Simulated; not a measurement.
# Input and output of a self-consistent single point for TiCo (Pm-3m, 2 atoms in the cell) (unnamed code)

Method: PBE, PAW files (plane waves; the unnamed code).

Input as run:

Unnamed-code input:
```yaml
# TiCo
crystal:
  lattice:
    - [2.963090, 0.000000, 0.000000]
    - [0.000000, 2.963090, 0.000000]
    - [0.000000, 0.000000, 2.963090]
  atoms:
    - { symbol: Ti, position: [0.000000, 0.000000, 0.000000] }
    - { symbol: Co, position: [0.500000, 0.500000, 0.500000] }
basis:
  ecutwfc: 420.0
kpoints:
  mp_grid: { grid: [9, 9, 9] }
hamiltonian:
  xc: pbe
  pseudopotentials: { paw: { folder: ./paw }, kind: paw }
scf:
  occupations: { method: fermi_dirac, width: 0.136 }
output:
  forces: true
  eigenvalues: true
  stress: true
```

Output, abridged:

```
Pseudopotentials: kind: paw
Pseudopotential: Ti, paw, valence charge 12
Pseudopotential: Co, paw, valence charge 17
Crystal: 2 atoms, lattice volume = 26.016 Å³
Basis set: ecut = 420 eV, 485 PW (Γ), exchange–correlation on 40×40×40 points (8 copies of the dense FFT grid, shifted against one another)
Bands: 19, of which v1, the nominal top of the filled ones, is band 15 counted from 1 (14 counted from 0)
Symmetry: 48 space group operations
Space group: Pm-3m (ITA 221), of the structure as read, at distance tolerance 3.0e-5 Å
k-points: 35 of 729
Initial density: superposition of atomic densities (chi_scale 0.1, normalization cell, long waves kept (reshape's long-wave potential 0.00 eV rms))
Initial wavefunctions: pseudopotential atomic-orbital guess
Eigensolver: davidson
Functional: x = pbe(κ = 0.804, μ = 0.2195149727645171), c = pbe(β = 0.06672455060314922)
SCF iter   1: F=—  HF=-7626.919274 eV  |F-HF|=—  |Δ(HF+E_count)|=         —  Δρ=6.16e-2  dr2=1.15e0  ethr=3.10e-3  ⟨swp⟩=4.3  Hψ=2478  notcnv=0
all-band conjugate gradients solve this SCF's bands
preconditioner: auto → none
SCF iter   2: F=—  HF=-7626.841491 eV  |F-HF|=—  |Δ(HF+E_count)|=   7.78e-2  Δρ=9.70e-2  dr2=2.62e0  ethr=3.10e-3  ⟨swp⟩=2.0  Hψ=1063  notcnv=0
SCF iter   3: F=—  HF=-7626.672614 eV  |F-HF|=—  |Δ(HF+E_count)|=   1.69e-1  Δρ=3.83e-2  dr2=3.16e-1  ethr=3.10e-3  ⟨swp⟩=2.1  Hψ=924  notcnv=0
SCF iter   4: F=—  HF=-7626.664472 eV  |F-HF|=—  |Δ(HF+E_count)|=   8.14e-3  Δρ=4.49e-3  dr2=4.72e-3  ethr=1.09e-3  ⟨swp⟩=2.0  Hψ=763  notcnv=0
SCF iter   5: F=—  HF=-7626.664380 eV  |F-HF|=—  |Δ(HF+E_count)|=   9.22e-5  Δρ=7.92e-4  dr2=1.41e-4  ethr=1.63e-5  ⟨swp⟩=1.8  Hψ=740  notcnv=0
SCF iter   6: F=—  HF=-7626.664374 eV  |F-HF|=—  |Δ(HF+E_count)|=   6.14e-6  Δρ=7.85e-5  dr2=7.22e-7  ethr=4.87e-7  ⟨swp⟩=1.3  Hψ=677  notcnv=0
SCF iter   7: F=—  HF=-7626.664466 eV  |F-HF|=—  |Δ(HF+E_count)|=   9.21e-5  Δρ=1.55e-5  dr2=8.97e-8  ethr=3.45e-10  ⟨swp⟩=5.4  Hψ=2935  notcnv=0
SCF iter   8: F=-7626.664466 eV  HF=-7626.664466 eV  |F-HF|=1.25e-10  |Δ(HF+E_count)|=   6.64e-9  Δρ=1.06e-6  dr2=1.64e-10  ethr=3.09e-10  ⟨swp⟩=2.6  Hψ=2078  notcnv=0
SCF 1 converged in 8 iterations: F = -7626.664466 eV  dr2 = 1.64e-10
SCF converged after 8 iterations
Free energy (F): -7626.664466 eV
Harris-Foulkes:  -7626.664466 eV  (|F-HF|=1.25e-10)
Internal energy: -7626.504786 eV  (E = F + TS)
E sigma→0 (E₀):  -7626.584626 eV
Entropy (-TS):   -0.159680 eV (-79.840 meV/atom)
Fermi energy:    17.008960 eV
--- Per-component energies (eV) ---
  E_band       = -391.826187
  E_kinetic    = 575.749298
  E_local      = -3719.298246  (includes V_loc(G=0)·N_el)
  E_nonlocal   = 494.875479
  E_hartree    = 1626.322048
  E_xc         = -209.674608
  E_vxc        = -265.905773  (∫ρ·V_xc dr)
  E_paw        = -2614.286351  (= ΣΔE_a)
  E_vpaw       = -729.891448  (= ΣTr[D̂ρ^β])
  E_aug_tail   = -0.000122  (compensation charges beyond the density's cutoff)
  E_ewald      = -3780.192284
  E_smearing   = -0.159680  (= −TS)
  E_closure    = -0.000000  (closes the sum)
  Σ components = -7626.664466   (vs F -7626.664466, Δ=0.00e0)
--- Forces (eV/Å), atoms counted from 1 ---
  atom   1  Ti    -0.00000000     0.00000000     0.00000000
  atom   2  Co     0.00000000    -0.00000000    -0.00000000
  max |Σ_I F_I| component: 4.96e-29 eV/Å
--- Stress (GPa, compression-positive) ---
        2.043670       0.000000       0.000000
       -0.000000       2.043670       0.000000
        0.000000       0.000000       2.043670
  P = ⅓ Tr σ = 2.0437 GPa (20.437 kbar)
  The stress holds the Pulay correction. Without it, at fixed plane waves, as pw.x and ABINIT print it: P = 1.9386 GPa
--- Band table (eV; the first three rows and the last of 35) ---
  k-point 0: bands = ["-77.9942", "-41.2785", "-41.2785", "-41.2785", "-40.0534", "-16.1602", "-16.1602", "-16.1602", "9.2490", "13.1478", "13.1478", "15.5295", "15.5295", "15.5295", "17.8421", "17.8421", "19.8478", "19.8478", "19.8478"]
  k-point 1: bands = ["-77.9940", "-41.2838", "-41.2782", "-41.2782", "-40.0468", "-16.1993", "-16.1575", "-16.1575", "9.4974", "13.2604", "13.2612", "15.5126", "15.5126", "15.5747", "17.7117", "17.8893", "19.5133", "19.5133", "19.7920"]
  k-point 2: bands = ["-77.9935", "-41.2972", "-41.2775", "-41.2775", "-40.0303", "-16.2975", "-16.1507", "-16.1507", "10.2095", "13.5268", "13.5827", "15.4768", "15.4768", "15.6949", "17.3418", "17.9481", "18.8069", "18.8069", "19.6451"]
  k-point 34: bands = ["-77.9895", "-41.2989", "-41.2987", "-41.2987", "-39.9563", "-16.3982", "-16.3981", "-16.3981", "14.3620", "14.5117", "14.5117", "14.8689", "14.8928", "14.8928", "16.5447", "16.5447", "20.1237", "20.1237", "24.0575"]
```

The run converged in 8 iterations.

The starting cell has typed, rounded lattice constants, without a prior relaxation at this level. Its lattice was rescaled by a random factor within 2.5 % of one. Spin polarisation is off. The unnamed code's pressure includes its estimate of the finite-basis (Pulay) stress.
